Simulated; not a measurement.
A 119-atom cell of O vacancy (broken-bond start) in corundum, charge +2, off equilibrium (a step of a relaxation). These are PBE, PAW (plane waves to 420 eV) values and carry that method's errors. 2×2×2 Γ-centred k-points, no spin polarisation. The relaxation began from the geometry relaxed at the charge before, with small random moves. Other starts of this defect can end lower.

```
119
Lattice="9.618 0.000 0.000 -4.809 8.329 0.000 0.000 0.000 13.125" Properties=species:S:1:pos:R:3 pbc="T T T"
Al     0.090    -0.125     1.797
Al     0.073    -0.136     4.771
Al    -0.001     0.007     8.520
Al    -0.001     0.014    11.179
Al     0.012     2.793     0.226
Al     0.117     2.992     4.267
Al     0.000     2.794     6.862
Al    -0.003     2.778    10.686
Al     2.421     1.408     2.428
Al     2.425     1.398     6.341
Al     2.408     1.393     9.010
Al     2.411     1.396    12.849
O     -1.665     2.898     9.847
O     -0.747     1.508    12.055
O     -1.437     2.765     5.405
O      1.361     0.074     3.290
O      0.737     1.282     9.850
O      0.691     1.508     5.410
O     -0.740     4.051    12.052
O      1.664     0.126     7.640
O      0.874     1.394     1.163
O      1.467     2.777    12.048
O      0.777     4.077     5.509
O      3.104     0.122     1.111
O      1.665     2.662     7.648
O      3.339     0.010     9.847
O      1.655     2.896     3.302
O      3.878     1.395     7.652
O      3.120     2.669     1.099
Al    -2.420     4.186     1.925
Al    -2.407     4.189     4.643
Al    -2.400     4.173     8.522
Al    -2.400     4.172    11.173
Al    -2.375     6.931     0.204
Al    -2.387     6.932     4.148
Al    -2.390     6.941     6.857
Al    -2.403     6.950    10.676
Al     0.006     5.572     2.419
Al    -0.005     5.592     6.361
Al     0.007     5.566     9.022
Al     0.004     5.556    12.859
O     -3.147     5.457     3.286
O     -4.071     7.064     9.847
O     -3.136     5.674    12.028
O     -3.843     6.902     5.484
O     -0.922     4.142     3.303
O     -1.661     5.447     9.849
O     -1.647     5.668     5.469
O     -3.142     8.226    12.050
O     -0.739     4.288     7.647
O     -1.461     5.551     1.104
O     -0.924     6.948    12.039
O     -1.687     8.223     5.455
O      0.738     4.283     1.113
O     -0.732     6.843     7.666
O      0.928     4.168     9.849
O     -0.745     7.069     3.282
O      1.476     5.571     7.665
O      0.740     6.842     1.105
Al     4.768    -0.009     1.916
Al     4.792     0.017     4.642
Al     4.821     0.020     8.520
Al     4.816     0.012    11.176
Al     4.786     2.802     0.214
Al     4.798     2.789     4.150
Al     4.809     2.783     6.833
Al     4.807     2.784    10.674
Al     6.989     1.399     2.311
Al     7.199     1.406     6.342
Al     7.225     1.397     9.006
Al     7.201     1.413    12.846
O      4.077     1.284     3.276
O      3.136     2.895     9.844
O      4.067     1.511    12.030
O      3.336     2.783     5.462
O      6.285     0.023     3.265
O      5.556     1.285     9.848
O      5.545     1.506     5.456
O      4.064     4.057    12.031
O      6.488     0.125     7.644
O      5.718     1.368     1.060
O      6.282     2.795    12.048
O      5.551     4.048     5.468
O      7.978     0.158     1.178
O      6.484     2.672     7.647
O      8.148     0.008     9.848
O      6.491     2.872     3.267
O      8.691     1.401     7.644
O      7.952     2.631     1.168
Al     2.412     4.193     1.921
Al     2.439     4.199     4.650
Al     2.403     4.174     8.515
Al     2.396     4.170    11.167
Al     2.395     6.933     0.221
Al     2.383     6.949     4.141
Al     2.406     6.946     6.839
Al     2.409     6.949    10.684
Al     4.809     5.545     2.425
Al     4.807     5.532     6.361
Al     4.811     5.560     9.017
Al     4.811     5.543    12.836
O      1.670     5.448     3.285
O      0.744     7.069     9.853
O      1.671     5.672    12.042
O      0.943     6.968     5.471
O      3.874     4.183     3.284
O      3.142     5.449     9.850
O      3.158     5.703     5.459
O      1.685     8.224    12.053
O      4.073     4.280     7.658
O      3.349     5.579     1.108
O      3.880     6.957    12.058
O      3.174     8.276     5.401
O      5.537     4.268     1.102
O      4.074     6.839     7.646
O      5.743     4.169     9.847
O      4.078     7.180     3.280
O      6.283     5.558     7.665
O      5.577     6.785     1.086
```

**Question.** Which atoms (counted from 1) feel the largest forces, and how much energy is released by the end of this relaxation?

**Answer.** 
```json
[
 {"atom": "Al2", "Fx": "-0.39", "Fy": "1.04", "Fz": "-0.80", "size (eV/Å)": "1.37"},
 {"atom": "Al1", "Fx": "-0.62", "Fy": "0.84", "Fz": "0.78", "size (eV/Å)": "1.30"},
 {"atom": "O45", "Fx": "0.42", "Fy": "-0.90", "Fz": "0.72", "size (eV/Å)": "1.23"},
 {"atom": "O119", "Fx": "0.47", "Fy": "-0.81", "Fz": "-0.68", "size (eV/Å)": "1.16"},
 {"atom": "O81", "Fx": "-0.86", "Fy": "0.23", "Fz": "-0.65", "size (eV/Å)": "1.11"},
 {"atom": "O23", "Fx": "0.23", "Fy": "0.77", "Fz": "0.68", "size (eV/Å)": "1.05"}
]
```
Relaxation lowers the energy by 0.33 eV.
